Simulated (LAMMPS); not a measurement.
LAMMPS 22 Jul 2025, classical MD, EAM (Cu_mishin1.eam.alloy): Cu, 8788 atoms.

```text
units metal
atom_style atomic
read_data unit.data
replicate 13 13 13
pair_style eam/alloy
pair_coeff * * Cu_mishin1.eam.alloy Cu
velocity all create 1600 4928 dist gaussian loop geom
fix 1 all nve
fix 2 all langevin 800 800 0.08 9876 zero yes
timestep 0.002
thermo 100
run 300
reset_timestep 0
write_restart start.rst
```

```text
read_restart start.rst
pair_style eam/alloy
pair_coeff * * Cu_mishin1.eam.alloy Cu
neighbor 2.0 bin
neigh_modify every 1 delay 0 check yes
fix 1 all nve
timestep 0.002
thermo_style custom step temp pe etotal press
thermo_modify format float %.10g
thermo 100
group probe id 1:48
dump probe probe custom 1000000 forces.txt id fx fy fz
dump_modify probe sort id format float %.8g
run 2000
```

box: 47.0 × 47.0 × 47.0 Å.

start: generated fcc lattice, warmed in an untimed run.

Compared values: energy and forces of the first step, drift over the run.

Machine: one whole node, Arm Neoverse V2, 96 cores on 1 socket, no SMT, 1 L3 cache group.

Each set of copies ran two to five times on the otherwise empty node; times are medians from launch to the last exit. Unless noted, each process is bound to its own block of adjacent cores. The times hold for this build (PyPI wheel: MPICH, OPENMP and OPT packages). Scratch files lie in a memory file system. A preparatory run goes ahead and isn't timed.

Ways to fill 88 cores (the node offers 329 GiB):
- 4 copies of 22 ranks
- 88 copies of 1 rank
- 44 copies of 2 ranks
- 22 copies of 4 ranks
- 8 copies of 11 ranks
- 2 copies of 44 ranks
- 88 ranks

Many such jobs are to be run on this machine. Which way of sharing its cores gives the most finished jobs an hour?

88 copies of 1 rank: 14000 jobs an hour; about level with it: 44 copies of 2 ranks, with 22 copies of 4 ranks slightly behind (13000). At the low end 88 ranks gives 4600. One job is done soonest with 88 ranks (0.78 s against 23 s).

```
way                   time till all copies end  jobs an hour  memory in all, scratch files included
--------------------  ------------------------  ------------  -------------------------------------
88 copies of 1 rank                       23 s         14000                                1.9 GiB
44 copies of 2 ranks                      12 s         14000                                1.7 GiB
22 copies of 4 ranks                     6.1 s         13000                                1.6 GiB
8 copies of 11 ranks                     3.1 s          9400                                1.6 GiB
4 copies of 22 ranks                     1.7 s          8400                                1.5 GiB
2 copies of 44 ranks                     1.1 s          6700                                1.5 GiB
88 ranks                                0.78 s          4600                                1.6 GiB
```
